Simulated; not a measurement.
Data:

```
CELL_PARAMETERS angstrom
      2.83903     0.00000     0.00000
      0.00000     2.83903     0.00000
      0.00000     0.00000     2.83903
ATOMIC_POSITIONS crystal
  Fe 0.00000 0.00000 0.00000
  Co 0.50000 0.50000 0.50000
```

Space group of this cell: Pm-3m, CsCl type. The cell is taken as given; by PBEsol its mean pressure is -8.2 GPa.

Signs of the converged moments (0: under 0.4 μB), in the order of the atoms: + +.

All values below come from PBEsol (plane waves, PAW).

Varied: the period of the mesh of the couplings. Costs are rough processor-time ratios of whole runs on one shared host; the tightest setting serves as the reference and is not exact either. The collinear order is imposed.

| setting | rough cost against the tightest | mean-field ordering temperature (K) |
|---|---|---|
| 6×6×6 | about 1/30 | 2400 |
| 8×8×8 | about 1/20 | 2400 |
| 10×10×10 | about 1/10 | 2400 |
| 14×14×14 | about 1/2 | 2410 |
| 16×16×16 | 1 | 2400 |

**Question.** Which is the loosest setting from which on the mean-field ordering temperature stays within 240 K of the tightest one?

**Answer.** 6×6×6; its cost against the tightest setting's is about 1/30. Every setting of the series meets this tolerance; the loosest misses by 0.61 K.
